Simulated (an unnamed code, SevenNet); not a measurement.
## Bulk modulus B0 of antifluorite K₂S at several levels of theory

No measured value is used here.

```csv
level (code),value (GPa),cell (Å³/atom)
SevenNet-0 (SevenNet),19.1,34.62
LDA (unnamed code),(withheld),30.98
PBE (unnamed code),(withheld),34.64
PBEsol (unnamed code),20.0,32.91
HSE06 (unnamed code),19.6,34.07
PBE0 (unnamed code),19.7,34.02
```

**Question.** Some entries are withheld; supply them.

**Answer.** 
- LDA (unnamed code), value (GPa): 23.5
- PBE (unnamed code), value (GPa): 18.3

Each level is taken at its own relaxed cell. Cutoffs and k meshes differ between the levels. The unnamed code's density-functional and Hartree–Fock values are scalar-relativistic unless marked +SOC, with PAW data made under PBE.

Machine-learned potentials (SevenNet-0) are trained on DFT data, which may include these solids.
